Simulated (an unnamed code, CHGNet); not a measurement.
**Mo3Ge (Pm-3n, No. 223, 8 atoms in the cell; start mp-494): properties by level of theory**

```csv
level (code),lattice constant a (Å),formation enthalpy (eV/atom)
CHGNet 0.3.0,4.968,-0.242
LDA (unnamed code),4.878,-0.204
PBE-D4 (unnamed code),4.920,-0.195
```

Caveats: the relaxation could not lower the start's symmetry, so the cell can be a saddle point above a distorted one (CHGNet 0.3.0, LDA, PBE-D4). The unnamed code's density-functional and Hartree–Fock values are scalar-relativistic unless marked +SOC, with PAW data made under PBE.

A start named mp-… is a Materials Project structure, which need not be a measured phase.

The unnamed code is a program for electronic structure.
